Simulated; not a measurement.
```yaml
crystal:
  lattice:
    - [11.24232, 0.00028, 0.00007]
    - [0.00028, 11.24377, 0.00005]
    - [0.00007, 0.00005, 11.24259]
  atoms:
    - { symbol: Ga, position: [0.50293, 0.00429, 0.99534] }
    - { symbol: Ga, position: [0.74750, 0.24688, 0.99547] }
    - { symbol: Ga, position: [0.74641, 0.00474, 0.24606] }
    - { symbol: Ga, position: [0.99668, 0.00535, 0.99570] }
    - { symbol: Ga, position: [0.25347, 0.25300, 0.99595] }
    - { symbol: Ga, position: [0.50040, 0.49290, 0.99937] }
    - { symbol: Ga, position: [0.74921, 0.74871, 0.99240] }
    - { symbol: Ga, position: [0.24999, 0.00146, 0.24964] }
    - { symbol: Ga, position: [0.50254, 0.25275, 0.24624] }
    - { symbol: Ga, position: [0.74650, 0.49689, 0.25302] }
    - { symbol: Ga, position: [0.49707, 0.99889, 0.50406] }
    - { symbol: Ga, position: [0.74931, 0.25616, 0.50152] }
    - { symbol: Ga, position: [0.75315, 0.99848, 0.75295] }
    - { symbol: Ga, position: [0.00265, 0.50235, 0.99556] }
    - { symbol: Ga, position: [0.24661, 0.74610, 0.00233] }
    - { symbol: Ga, position: [0.00393, 0.25359, 0.25320] }
    - { symbol: Ga, position: [0.24700, 0.49548, 0.24668] }
    - { symbol: Ga, position: [0.50044, 0.74873, 0.24949] }
    - { symbol: Ga, position: [0.99973, 0.00087, 0.50822] }
    - { symbol: Ga, position: [0.24672, 0.25297, 0.50361] }
    - { symbol: Ga, position: [0.49923, 0.49277, 0.50098] }
    - { symbol: Ga, position: [0.75454, 0.75343, 0.50388] }
    - { symbol: Ga, position: [0.25301, 0.00495, 0.74804] }
    - { symbol: Ga, position: [0.49731, 0.25300, 0.75280] }
    - { symbol: Ga, position: [0.75324, 0.49589, 0.75394] }
    - { symbol: Ga, position: [0.00298, 0.74549, 0.24649] }
    - { symbol: Ga, position: [0.00057, 0.49320, 0.50077] }
    - { symbol: Ga, position: [0.25344, 0.75208, 0.50513] }
    - { symbol: Ga, position: [0.99968, 0.24963, 0.75080] }
    - { symbol: Ga, position: [0.24983, 0.49353, 0.74964] }
    - { symbol: Ga, position: [0.49999, 0.75650, 0.75111] }
    - { symbol: Ga, position: [0.99378, 0.74889, 0.74987] }
    - { symbol: P, position: [0.62395, 0.12743, 0.12142] }
    - { symbol: As, position: [0.87492, 0.37475, 0.12299] }
    - { symbol: As, position: [0.87505, 0.12698, 0.37702] }
    - { symbol: As, position: [0.12583, 0.12821, 0.12264] }
    - { symbol: P, position: [0.37497, 0.37378, 0.12363] }
    - { symbol: As, position: [0.62515, 0.62274, 0.12249] }
    - { symbol: As, position: [0.87406, 0.87500, 0.12191] }
    - { symbol: As, position: [0.37507, 0.12820, 0.37605] }
    - { symbol: P, position: [0.62374, 0.37367, 0.37518] }
    - { symbol: As, position: [0.87591, 0.62278, 0.37623] }
    - { symbol: As, position: [0.62518, 0.12631, 0.62794] }
    - { symbol: P, position: [0.87595, 0.37387, 0.62725] }
    - { symbol: P, position: [0.87392, 0.12649, 0.87275] }
    - { symbol: P, position: [0.12496, 0.62123, 0.12361] }
    - { symbol: As, position: [0.37601, 0.87607, 0.12249] }
    - { symbol: P, position: [0.12625, 0.37487, 0.37633] }
    - { symbol: As, position: [0.37386, 0.62186, 0.37530] }
    - { symbol: As, position: [0.62520, 0.87624, 0.37607] }
    - { symbol: P, position: [0.12499, 0.12729, 0.62744] }
    - { symbol: P, position: [0.37400, 0.37275, 0.62628] }
    - { symbol: As, position: [0.62580, 0.62392, 0.62706] }
    - { symbol: P, position: [0.87517, 0.87627, 0.62852] }
    - { symbol: P, position: [0.37603, 0.12742, 0.87385] }
    - { symbol: P, position: [0.62507, 0.37291, 0.87463] }
    - { symbol: P, position: [0.87493, 0.62352, 0.87384] }
    - { symbol: As, position: [0.12473, 0.87497, 0.37719] }
    - { symbol: As, position: [0.12412, 0.62295, 0.62633] }
    - { symbol: P, position: [0.37493, 0.87749, 0.62771] }
    - { symbol: P, position: [0.12499, 0.37384, 0.87388] }
    - { symbol: As, position: [0.37522, 0.62285, 0.87464] }
    - { symbol: P, position: [0.62608, 0.87732, 0.87393] }
    - { symbol: As, position: [0.12413, 0.87603, 0.87315] }
```

The mixing enthalpy is taken against the end members in the zinc blende type, relaxed in the same cell and mesh.

Method: PBE (plane waves to 420 eV, PAW). Scalar-relativistic, without spin–orbit coupling; PBE gaps are too small against experiment. Its k-point mesh 2×2×2 shifted by 0.5, 0.5, 0.5, Fermi–Dirac width 0.01 eV.

Give the composition and order of this alloy cell, and its volume, bond lengths, mixing enthalpy and gap.

A 64-atom cell of Ga(P,As) started in the zinc blende structure, site fractions P 0.500, As 0.500, short-range order 0.00 among the nearest mixed sites of the first mixed sublattice (0 is random, a negative value favours unlike neighbours), space group P1 at the end.
```
Property                                                                                               Result
----------------------------------------------------------  -------------------------------------------------
volume per atom                                                                                      22.21 Å³
Ga–P bonds (within 1.22 times the sum of covalent radii)         2.401 Å on average, from 2.381 to 2.420 (64)
As–Ga bonds (within 1.22 times the sum of covalent radii)        2.468 Å on average, from 2.452 to 2.492 (64)
mixing enthalpy per site of the mixed sublattice                                                       15 meV
departure of the mean lattice parameter from Vegard's line  under 0.15 %, inside the noise of the relaxations
PBE gap over the mesh and listed points off it                                                        0.82 eV
```
